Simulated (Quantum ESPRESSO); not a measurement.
# A self-consistent single point of LiBr (Fm-3m, 2 atoms in the cell) with Quantum ESPRESSO

Method of the run: PBEsol, PseudoDojo standard norm-conserving (PBESOL) pseudopotentials (plane waves; Quantum ESPRESSO).

This input was run:

```fortran
&control
  calculation = 'scf',
  prefix = 'LiBr',
  outdir = './work',
  pseudo_dir = './',
  tprnfor = .true.,
  tstress = .true.,
/
&system
  ibrav = 0,
  nat = 2,
  ntyp = 2,
  ecutwfc = 75,
  occupations = 'smearing',
  smearing = 'fd',
  degauss = 0.00147,
/
&electrons
  conv_thr = 1.0d-8,
/
ATOMIC_SPECIES
Li     6.9400  Li.upf
Br    79.9040  Br.upf
CELL_PARAMETERS angstrom
   0.00000000     2.74175000     2.74175000
   2.74175000     0.00000000     2.74175000
   2.74175000     2.74175000     0.00000000
ATOMIC_POSITIONS alat
Li    0.00000000    0.00000000    0.00000000
Br    0.70710678    0.70710678    0.70710678
K_POINTS automatic
8 8 8  0 0 0
```

The program printed (abridged):

```
     Message from routine setup:
     using ibrav=0 with symmetry is DISCOURAGED, use correct ibrav instead
     G-vector sticks info
     --------------------
     sticks:   dense  smooth     PW     G-vecs:    dense   smooth      PW
     Sum        1111    1111    313                24309    24309    3839

     bravais-lattice index     =            0
     lattice parameter (alat)  =       7.3273  a.u.
     unit-cell volume          =     278.1699 (a.u.)^3
     number of atoms/cell      =            2
     number of atomic types    =            2
     number of electrons       =        10.00
     number of Kohn-Sham states=            9
     kinetic-energy cutoff     =      75.0000  Ry
     charge density cutoff     =     300.0000  Ry
     scf convergence threshold =      1.0E-08
     mixing beta               =       0.7000
     number of iterations used =            8  plain     mixing
     Exchange-correlation= PBESOL
                           (   1   4  10   8   0   0   0)

     crystal axes: (cart. coord. in units of alat)
               a(1) = (   0.000000   0.707107   0.707107 )
               a(2) = (   0.707107   0.000000   0.707107 )
               a(3) = (   0.707107   0.707107   0.000000 )

     reciprocal axes: (cart. coord. in units 2 pi/alat)
               b(1) = ( -0.707107  0.707107  0.707107 )
               b(2) = (  0.707107 -0.707107  0.707107 )
               b(3) = (  0.707107  0.707107 -0.707107 )

     ./Li.upf
     Pseudo is Norm-conserving, Zval =  3.0
     Using radial grid of 1944 points,  4 beta functions with:

     ./Br.upf
     Pseudo is Norm-conserving + core correction, Zval =  7.0
     Using radial grid of 1098 points,  6 beta functions with:

     atomic species   valence    mass     pseudopotential
     Li                3.00     6.94000     Li( 1.00)
     Br                7.00    79.90400     Br( 1.00)

     48 Sym. Ops., with inversion, found

   Cartesian axes

     site n.     atom                  positions (alat units)
         1        Li     tau(   1) = (   0.0000000   0.0000000   0.0000000  )
         2        Br     tau(   2) = (   0.7071068   0.7071068   0.7071068  )

     number of k points=    29  Fermi-Dirac smearing, width (Ry)=  0.0015
                       cart. coord. in units 2pi/alat
        k(    1) = (   0.0000000   0.0000000   0.0000000), wk =   0.0039062
        k(    2) = (   0.0883883   0.0883883  -0.0883883), wk =   0.0312500
        k(    3) = (   0.1767767   0.1767767  -0.1767767), wk =   0.0312500
   [... 26 lines left out ...]

     Dense  grid:    24309 G-vectors     FFT dimensions: (  45,  45,  45)

     Initial potential from superposition of free atoms

     starting charge       9.9952, renormalised to      10.0000

     Self-consistent Calculation

     iteration #  1     ecut=    75.00 Ry     beta= 0.70
     Davidson diagonalization with overlap
     ethr =  1.00E-02,  avg # of iterations =  5.1

     Threshold (ethr) on eigenvalues was too large:
     Diagonalizing with lowered threshold

     Davidson diagonalization with overlap
     ethr =  8.66E-05,  avg # of iterations =  3.7

     total energy              =     -45.96742929 Ry
     estimated scf accuracy    <       0.00851954 Ry

     iteration #  2     ecut=    75.00 Ry     beta= 0.70
     Davidson diagonalization with overlap
     ethr =  8.52E-05,  avg # of iterations =  2.0

     total energy              =     -45.96896696 Ry
     estimated scf accuracy    <       0.00074826 Ry

     iteration #  3     ecut=    75.00 Ry     beta= 0.70
     Davidson diagonalization with overlap
     ethr =  7.48E-06,  avg # of iterations =  2.5

     total energy              =     -45.96913874 Ry
     estimated scf accuracy    <       0.00005494 Ry

     iteration #  4     ecut=    75.00 Ry     beta= 0.70
     Davidson diagonalization with overlap
     ethr =  5.49E-07,  avg # of iterations =  1.9

     total energy              =     -45.96914253 Ry
     estimated scf accuracy    <       0.00000099 Ry

     iteration #  5     ecut=    75.00 Ry     beta= 0.70
     Davidson diagonalization with overlap
     ethr =  9.94E-09,  avg # of iterations =  2.1

     total energy              =     -45.96914292 Ry
     estimated scf accuracy    <       0.00000012 Ry

     iteration #  6     ecut=    75.00 Ry     beta= 0.70
     Davidson diagonalization with overlap
     ethr =  1.17E-09,  avg # of iterations =  2.2

     End of self-consistent calculation

          k = 0.0000 0.0000 0.0000 (  3071 PWs)   bands (ev):

   -41.6578 -11.4757   2.0177   2.0177   2.0177   6.8243  12.4332  12.4332
    12.4332

          k = 0.0884 0.0884-0.0884 (  3050 PWs)   bands (ev):

   -41.6576 -11.4106   1.4102   1.9738   1.9738   7.3635  11.6747  12.2762
    12.2764

   [... 27 blocks of this kind left out ...]

     the Fermi energy is     4.0468 ev

!    total energy              =     -45.96914295 Ry
     estimated scf accuracy    <          8.3E-10 Ry
     smearing contrib. (-TS)   =       0.00000000 Ry
     internal energy E=F+TS    =     -45.96914295 Ry

     The total energy is F=E-TS. E is the sum of the following terms:
     one-electron contribution =      -8.72556835 Ry
     hartree contribution      =       6.45421738 Ry
     xc contribution           =     -13.61852538 Ry
     ewald contribution        =     -30.07926660 Ry

     convergence has been achieved in   6 iterations

     Forces acting on atoms (cartesian axes, Ry/au):

     atom    1 type  1   force =     0.00000000    0.00000000    0.00000000
     atom    2 type  2   force =     0.00000000    0.00000000    0.00000000

     Total force =     0.000000     Total SCF correction =     0.000000

          total   stress  (Ry/bohr**3)                   (kbar)     P=      -10.74
  -0.00007302   0.00000000   0.00000000          -10.74        0.00        0.00
   0.00000000  -0.00007302   0.00000000            0.00      -10.74        0.00
   0.00000000   0.00000000  -0.00007302            0.00        0.00      -10.74

   JOB DONE.
```

The run converged in 6 iterations.

The starting cell has typed, rounded lattice constants, without a prior relaxation at this level. Its lattice was rescaled by up to half a per cent.
